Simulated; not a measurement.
## Response to strain in Sb

Start from Sb (space group R-3m, No. 166; a = 4.320 Å, c = 11.023 Å (hexagonal axes); relaxed with 0.1 eV smearing). Axes: x lies along a and z along c of the hexagonal cell.

Strains are applied to the cell and any free atomic positions relax; under biaxial strain the out-of-plane vector relaxes too.

Method: DFT with PBE-D3(BJ), PAW potentials and a 420 eV plane-wave cutoff, no SOC.

Candidates:
(a) biaxial strain +0.50 %, plane normal [001], relaxed out of plane
(b) uniaxial strain ε_yy = +2.50 %
(c) isotropic strain −4.36 %

Notes on the quantities. energy relative to the base: free energy F.

Problem. Order them by energy relative to the base, lowest first.

Solution. (a) biaxial strain +0.50 %, plane normal [001], relaxed out of plane (+0.4 meV/atom), (b) uniaxial strain ε_yy = +2.50 % (+5.3 meV/atom), (c) isotropic strain −4.36 % (+80 meV/atom)

No phonon test of stability was made.
